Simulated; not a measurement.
Starting structure for the (113) surface of silicon, 1 pair of surface atoms bonded, Ge on the surface atoms and those under them, no caps (bottom of the slab: built like the top, H on every dangling bond, free).

```yaml
crystal:
  lattice:
    - [7.73575, 0.00000, 0.00000]
    - [1.93394, 6.41414, 0.00000]
    - [0.00000, 0.00000, 31.50000]
  atoms:
    - { symbol: Si, position: [0.10077, 0.00000, 0.30095] }
    - { symbol: Si, position: [0.39923, 0.00000, 0.30095] }
    - { symbol: Si, position: [0.40909, 0.36364, 0.31404] }
    - { symbol: Si, position: [0.90909, 0.36364, 0.31404] }
    - { symbol: Si, position: [0.13636, 0.45455, 0.35331] }
    - { symbol: Si, position: [0.63636, 0.45455, 0.35331] }
    - { symbol: Si, position: [0.54545, 0.81818, 0.36640] }
    - { symbol: Si, position: [0.04545, 0.81818, 0.36640] }
    - { symbol: Si, position: [0.27273, 0.90909, 0.40567] }
    - { symbol: Si, position: [0.77273, 0.90909, 0.40567] }
    - { symbol: Si, position: [0.68182, 0.27273, 0.41876] }
    - { symbol: Si, position: [0.18182, 0.27273, 0.41876] }
    - { symbol: Si, position: [0.40909, 0.36364, 0.45803] }
    - { symbol: Si, position: [0.90909, 0.36364, 0.45803] }
    - { symbol: Si, position: [0.81818, 0.72727, 0.47111] }
    - { symbol: Si, position: [0.31818, 0.72727, 0.47111] }
    - { symbol: Si, position: [0.54545, 0.81818, 0.51038] }
    - { symbol: Si, position: [0.04545, 0.81818, 0.51038] }
    - { symbol: Si, position: [0.95455, 0.18182, 0.52347] }
    - { symbol: Si, position: [0.45455, 0.18182, 0.52347] }
    - { symbol: Si, position: [0.68182, 0.27273, 0.56274] }
    - { symbol: Si, position: [0.18182, 0.27273, 0.56274] }
    - { symbol: Si, position: [0.09091, 0.63636, 0.57583] }
    - { symbol: Si, position: [0.59091, 0.63636, 0.57583] }
    - { symbol: Si, position: [0.81818, 0.72727, 0.61510] }
    - { symbol: Si, position: [0.31818, 0.72727, 0.61510] }
    - { symbol: Si, position: [0.22727, 0.09091, 0.62819] }
    - { symbol: Si, position: [0.72727, 0.09091, 0.62819] }
    - { symbol: Ge, position: [0.95455, 0.18182, 0.66746] }
    - { symbol: Ge, position: [0.45455, 0.18182, 0.66746] }
    - { symbol: Ge, position: [0.36364, 0.54545, 0.68055] }
    - { symbol: Ge, position: [0.86364, 0.54545, 0.68055] }
    - { symbol: Ge, position: [0.09091, 0.63636, 0.71981] }
    - { symbol: Ge, position: [0.59091, 0.63636, 0.71981] }
    - { symbol: Ge, position: [0.39923, 0.00000, 0.74243] }
    - { symbol: Ge, position: [0.10077, 0.00000, 0.72338] }
    - { symbol: H, position: [0.06183, 0.93987, 0.25757] }
    - { symbol: H, position: [0.46823, 0.93987, 0.25757] }
    - { symbol: H, position: [0.38069, 0.47724, 0.27315] }
    - { symbol: H, position: [0.88069, 0.47724, 0.27315] }
```

Calculation: PBE (plane waves to 420 eV, PAW).

Set-up: 40 atoms, 15.3 Å thick at the start with caps and adatoms; mesh 4x5x1; 0.025 eV smearing; dipole correction on; 4 atoms held, the rest relaxed; no symmetry held; no spin, no spin-orbit, no U. Held atoms (counted from 1): 17, 18, 19, 20.

### Question
Which atoms move most when this structure relaxes, how far, and what energy is gained?

### Answer
the energy falls by 2.29 eV. It is one candidate, not shown to be the stable structure of the face. Moves over a fifth of the largest (Å, atoms counted from 1):

```
atom     Δx     Δy     Δz
----  -----  -----  -----
Ge33   0.13  -0.35   0.65
Ge34   0.05   0.56  -0.23
Ge35   0.17   0.36   0.15
Ge36   0.12  -0.40   0.04
H37   -0.20  -0.16   0.25
Ge32   0.21   0.13   0.18
H38    0.13  -0.16   0.20
Si1   -0.07   0.06   0.15
```

Path of the relaxation:

```tsv
step	E − E_final (eV)	largest force component (eV/Å)
1	2.292	1.874
2	1.041	0.810
3	0.500	0.790
4	0.199	0.557
6	0.041	0.400
7	0.004	0.121
8	0.001	0.028
9	0.000	0.012
```
